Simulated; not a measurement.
## C: response to strain

Consider C in the diamond structure (space group Fd-3m, No. 227; a = 3.572 Å). Axes: x, y, z lie along the cube axes.

Strains are applied to the cell and any free atomic positions relax; under biaxial strain the out-of-plane vector relaxes too; under stress the whole cell relaxes.

Levels (PAW, earlier PAW set): PBE (420 eV, spin-orbit coupling left out); r2SCAN (500 eV, no spin-orbit coupling).

The base cell above is that of PBE; each level relaxes its own structures.

| case | shift of the gap caused by the change, PBE | shift of the gap caused by the change, r2SCAN |
|---|---|---|
| biaxial strain +2.93 %, plane normal [001], relaxed out of plane | -0.98 eV | -1.03 eV |
| biaxial strain −3.00 %, plane normal [110], relaxed out of plane | -0.47 eV | -0.49 eV |
| biaxial strain +1.45 %, plane normal [110], relaxed out of plane | -0.17 eV | -0.18 eV |
| biaxial strain +2.46 %, plane normal [110], relaxed out of plane | -0.28 eV | -0.29 eV |
| biaxial strain −0.55 %, plane normal [111], relaxed out of plane | +0.02 eV | +0.02 eV |
| biaxial strain +1.13 %, plane normal [111], relaxed out of plane | -0.06 eV | -0.06 eV |
| isotropic strain −5.36 % | +0.38 eV | +0.40 eV |
| isotropic strain −1.70 % | +0.12 eV | +0.12 eV |
| isotropic strain +3.17 % | -0.20 eV | -0.22 eV |
| tensor shear ε_yz = −3.57 % | -0.85 eV | -0.84 eV |
| uniaxial stress, 3 GPa tension along z | -0.04 eV | -0.04 eV |
| strain tensor (xx, yy, zz, yz, xz, xy) = (−1.25, −2.10, −1.21, −0.75, +0.12, −1.59) % | -0.18 eV | -0.17 eV |

The two levels differ by at most about 0.05 eV. Near ties aside, they put the cases in the same order.

A biaxial case was relaxed in a doubled cell and then solved in the primitive one. Beyond what the load breaks, stability against distortions was not tested.
